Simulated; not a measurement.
Take SiO₂ (space group Cmce, No. 64; a model cell, its experimental status unchecked; layered, stacked along the Cartesian z axis) as the base.

SiO2 has the orthorhombic space group Cmce (No. 64), Pearson symbol oS12. Lattice parameters: a = 2.6788 Å, b = 4.6394 Å, c = 10.9416 Å, α = β = γ = 90.00°. Si on 4a is surrounded by 6 O at 1.796 Å (octahedral). O on 8f is surrounded by 3 Si at 1.796 Å (trigonal pyramidal). (Neighbours: up to the widest gap in distance over summed covalent radii, below 1.35, at either atom.)
(The calculation used a cell of 6 atoms; values per cell refer to that cell.)

Computed with PBEsol, scalar-relativistic without spin-orbit coupling.

One change was made to it. Results:

The shortest interatomic distance drops by 0.0063 Å to 1.789 Å; the density rises by 0.624 g/cm³ (2.93 g/cm³ → 3.56 g/cm³).

Problem. Which of these changes matches the shifts?
A) pressure 0.3 GPa
B) pressure 7.5 GPa
C) pressure 10 GPa
D) pressure 3 GPa

Solution. D, pressure 3 GPa. For comparison, the density in the other runs: pressure 10 GPa gives 3.88 g/cm³; pressure 7.5 GPa gives 3.79 g/cm³; pressure 0.3 GPa gives 3.17 g/cm³.

From pressure 3 GPa on, the axis ratios lie over 15 % from the base's, so the cell there is far from its starting form. Load acts through the strain it causes; cell and atoms are relaxed under it. Whether these cells are dynamically stable was not tested. No other phases were tried under pressure. The base started in Pnma and relaxed to Cmce at this level. No dispersion term is included in the PBEsol runs.
